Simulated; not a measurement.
Levels about the gap of amorphous Si24O48C (73 atoms in a cell of 1097 Å³, 2.20 g/cm³; zone centre alone, so wide bands show as single levels with stretches between that a denser mesh fills), at the geometry that PBE relaxed, where it gives -1.4 GPa on a denser mesh. The participation number counts the atoms over which a state spreads; weights are charges in smoothed Voronoi cells. The levels come from a single point, so bond lengths are those of that geometry. Method of the levels: PBE, scalar-relativistic without spin-orbit coupling. Sampling: the zone centre alone; Fermi-Dirac width 0.02 eV; no spin polarisation. At PBE the levels at both edges of the gap are localised (band-tail or defect states), and the nearest spread-out levels lie 5.1 eV apart at the zone centre. The highest filled and lowest empty levels lie only 0.05 eV apart, near the smearing width, so both are partly filled and the labels "filled" and "empty" go by band count. With two localised levels so close, a spin-polarised state may lie lower and open a wider gap; it was not tried here.

It comes from a melt-quench run on a machine-learned potential (CHGNet), relaxed afterwards by DFT. O atoms were pushed apart under 1.9 Å during the dynamics, to hinder bonds among them. The hot cell started wider than the set density and was brought back towards it in steps. It is the lowest in DFT energy of 2 quenches. It is a model cell: composition and starting density were chosen by hand, and all elements were melted together. No dispersion term was used. Its density started from a set value of 2.20 and ended at 2.20 g/cm³. The simulated quench (nominally 480 K/ps over its main leg) is rapid and tends to freeze in more defects than a deposited or slowly cooled glass has. Values belong to this one cell and scatter from quench to quench. The volume was held where the preparation left it and the shape relaxed, at a PBE pressure of -1.4 GPa (tension). Stress components on the final sampling reach 1.7 GPa. On a 2×2×2 Γ-centred mesh force components of up to 0.12 eV/Å stay, since the relaxation ran on the zone centre alone. Cycles of charging lowered its energy after that relaxation.

```json
[
 {"E - E(highest filled), eV": "-3.55", "filling": "filled", "participation number": "21.9", "largest on": "O, 2 neighbours", "weight O": "0.96", "weight Si": "0.04", "weight C": "0.00"},
 {"E - E(highest filled), eV": "-3.49", "filling": "filled", "participation number": "15.9", "largest on": "O, 2 neighbours", "weight O": "0.96", "weight Si": "0.04", "weight C": "0.00"},
 {"E - E(highest filled), eV": "-3.42", "filling": "filled", "participation number": "18.3", "largest on": "O, 2 neighbours", "weight O": "0.96", "weight Si": "0.04", "weight C": "0.00"},
 {"E - E(highest filled), eV": "-3.36", "filling": "filled", "participation number": "7.9", "largest on": "O, 2 neighbours", "weight O": "0.96", "weight Si": "0.04", "weight C": "0.00"},
 {"E - E(highest filled), eV": "-3.07", "filling": "filled", "participation number": "6.3", "largest on": "O, 2 neighbours", "weight O": "0.96", "weight Si": "0.04", "weight C": "0.00"},
 {"E - E(highest filled), eV": "-0.34", "filling": "filled", "participation number": "6.6", "largest on": "Si, 3 neighbours", "weight O": "0.42", "weight Si": "0.38", "weight C": "0.20"},
 {"E - E(highest filled), eV": "0.00", "filling": "filled", "participation number": "3.6", "largest on": "Si, 3 neighbours", "weight O": "0.39", "weight Si": "0.60", "weight C": "0.01"},
 {"E - E(highest filled), eV": "0.05", "filling": "empty", "participation number": "5.2", "largest on": "C, 2 neighbours", "weight O": "0.41", "weight Si": "0.30", "weight C": "0.29"},
 {"E - E(highest filled), eV": "1.65", "filling": "empty", "participation number": "14.9", "largest on": "Si, 4 neighbours", "weight O": "0.57", "weight Si": "0.42", "weight C": "0.02"},
 {"E - E(highest filled), eV": "2.70", "filling": "empty", "participation number": "33.3", "largest on": "Si, 4 neighbours", "weight O": "0.61", "weight Si": "0.36", "weight C": "0.03"},
 {"E - E(highest filled), eV": "3.03", "filling": "empty", "participation number": "3.3", "largest on": "C, 2 neighbours", "weight O": "0.45", "weight Si": "0.06", "weight C": "0.49"},
 {"E - E(highest filled), eV": "3.39", "filling": "empty", "participation number": "43.6", "largest on": "Si, 4 neighbours", "weight O": "0.65", "weight Si": "0.34", "weight C": "0.00"},
 {"E - E(highest filled), eV": "3.57", "filling": "empty", "participation number": "31.6", "largest on": "O, 2 neighbours", "weight O": "0.66", "weight Si": "0.33", "weight C": "0.00"},
 {"E - E(highest filled), eV": "3.77", "filling": "empty", "participation number": "40.8", "largest on": "Si, 4 neighbours", "weight O": "0.65", "weight Si": "0.35", "weight C": "0.00"}
]
```

Most localised among these is the empty level at +3.03 eV, on a C atom, which has 2 neighbours (O 1.20 Å, O 1.36 Å).
